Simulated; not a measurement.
## WS2 (√12×√12) on hBN (√19×√19), twisted by 6.6° (WS2 trigonal-prismatic (1H); layers strained to one cell)

Level of theory: PBE+D3(BJ) (plane waves to 420 eV, PAW). Spin–orbit coupling is left out; with elements this heavy it can move edges by tenths of an eV. Its k-point mesh 3×3×1, Fermi–Dirac width 0.01 eV. A dipole correction is on.

| Property | Value |
|---|---|
| height from the topmost atom of the rippled hBN to the lowest S atom | 3.28 Å |
| step of the vacuum level across the stack (top less bottom) | +0.17 eV |
| in-plane strain of WS2 against the same sheet relaxed alone | -0.1 % |
| interaction energy of the frozen layers | -20.4 meV/Å² |
| interaction energy without the D3 term at this geometry | +4.3 meV/Å² |
| PBE gap over the mesh and listed points off it | 1.92 eV |
| valence and conduction edges under the vacuum level of the lower face | 5.51 and 3.59 eV |
| valence and conduction offsets, upper less lower, from the shift of the potential inside the sheets | +0.33 and -2.42 eV |
| pair of offsets from the separate layers' vacuum levels | +0.12 and -2.62 eV |
| alignment | type I (straddling) |

```
CELL_PARAMETERS angstrom
     10.93569     0.00000     0.00000
     -5.46784     9.47058     0.00000
      0.00000     0.00000    24.59000
ATOMIC_POSITIONS crystal
  B  0.17545 0.77203 0.36860
  B  0.28064 0.03516 0.36722
  B  0.12274 0.14035 0.36559
  B  0.22797 0.40342 0.36860
  B  0.33333 0.66667 0.37023
  B  0.43859 0.92985 0.36940
  B  0.38587 0.29826 0.36823
  B  0.49126 0.56141 0.36940
  B  0.59658 0.82455 0.36860
  B  0.70174 0.08762 0.36823
  B  0.54380 0.19298 0.36920
  B  0.64918 0.45620 0.36920
  B  0.75451 0.71936 0.36722
  B  0.85965 0.98240 0.36559
  B  0.80702 0.35082 0.36920
  B  0.91238 0.61413 0.36823
  B  0.01760 0.87726 0.36559
  B  0.96484 0.24549 0.36722
  B  0.07015 0.50874 0.36940
  N  0.19297 0.64918 0.36995
  N  0.29825 0.91240 0.36845
  N  0.14036 0.01761 0.36518
  N  0.24549 0.28067 0.36708
  N  0.35082 0.54379 0.36995
  N  0.45621 0.80703 0.36995
  N  0.40343 0.17548 0.36811
  N  0.50875 0.43860 0.36918
  N  0.61415 0.70175 0.36845
  N  0.71933 0.96482 0.36708
  N  0.56140 0.07016 0.36918
  N  0.66667 0.33333 0.36952
  N  0.77206 0.59657 0.36811
  N  0.87725 0.85964 0.36518
  N  0.82452 0.22794 0.36811
  N  0.92984 0.49125 0.36918
  N  0.03518 0.75451 0.36708
  N  0.98239 0.12275 0.36518
  N  0.08760 0.38585 0.36845
  S  0.16685 0.50019 0.50388
  S  0.33334 0.83315 0.50388
  S  0.16685 0.99990 0.50376
  S  0.33361 0.33358 0.50385
  S  0.49981 0.66666 0.50388
  S  0.50013 0.16667 0.50389
  S  0.66655 0.49987 0.50389
  S  0.83306 0.83315 0.50376
  S  0.66642 0.00003 0.50385
  S  0.83333 0.33345 0.50389
  S  0.99997 0.66639 0.50385
  S  0.00010 0.16694 0.50376
  W  0.16668 0.66665 0.56796
  W  0.33337 0.99992 0.56789
  W  0.16673 0.16669 0.56779
  W  0.33335 0.50004 0.56796
  W  0.49996 0.83332 0.56796
  W  0.50000 0.33330 0.56794
  W  0.66655 0.66663 0.56789
  W  0.83331 0.00005 0.56779
  W  0.66670 0.16670 0.56794
  W  0.83330 0.50000 0.56794
  W  0.99995 0.83327 0.56779
  W  0.00008 0.33345 0.56789
  S  0.16665 0.49998 0.63208
  S  0.33333 0.83335 0.63208
  S  0.16658 0.99995 0.63193
  S  0.33322 0.33317 0.63203
  S  0.50002 0.66667 0.63208
  S  0.49997 0.16659 0.63206
  S  0.66661 0.50003 0.63206
  S  0.83337 0.83342 0.63193
  S  0.66683 0.00004 0.63203
  S  0.83341 0.33339 0.63206
  S  0.99996 0.66678 0.63203
  S  0.00005 0.16663 0.63193
```
